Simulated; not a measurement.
**CdI2, response to strain**

Start from CdI2 in the CdI2 type structure (space group P-3m1, No. 164; a = 4.2423 Å, c = 6.8253 Å; layered, stacked along the Cartesian z axis). Axes: x lies along a and z along c of the hexagonal cell.

Strains are applied to the cell and any free atomic positions relax; under biaxial strain the out-of-plane vector relaxes too; under stress the whole cell relaxes.

Levels (PAW, earlier PAW set): PBE-D3(BJ) (420 eV, no SOC); PBEsol-D3(BJ) (420 eV, scalar-relativistic without spin-orbit coupling).

The base cell above is that of PBE-D3(BJ); each level relaxes its own structures.

| case | shortest interatomic distance, PBE-D3(BJ) | shortest interatomic distance, PBEsol-D3(BJ) |
|---|---|---|
| biaxial strain −2.12 %, plane normal [001], relaxed out of plane | 2.980 Å | 2.929 Å |
| biaxial strain −0.58 %, plane normal [001], relaxed out of plane | 2.993 Å | 2.941 Å |
| biaxial strain −0.57 %, plane normal [001], relaxed out of plane | 2.993 Å | 2.941 Å |
| biaxial strain +4.29 %, plane normal [001], relaxed out of plane | 3.041 Å | 2.984 Å |
| uniaxial strain ε_xx = −4.42 % | 2.958 Å | 2.907 Å |
| uniaxial strain ε_xx = −1.76 % | 2.981 Å | 2.929 Å |
| uniaxial strain ε_xx = −0.86 % | 2.990 Å | 2.937 Å |
| uniaxial strain ε_yy = +5.33 % | 2.998 Å | 2.949 Å |
| uniaxial strain ε_zz = +2.33 % | 3.004 Å | 2.952 Å |
| uniaxial stress, 1 GPa compression along x | 2.978 Å | 2.931 Å |
| uniaxial stress, 0.5 GPa tension along x | 2.984 Å | 2.937 Å |

PBE-D3(BJ) lies above PBEsol-D3(BJ) in every row, by at least 0.047 Å.

Stability under load was not tested beyond the relaxation.
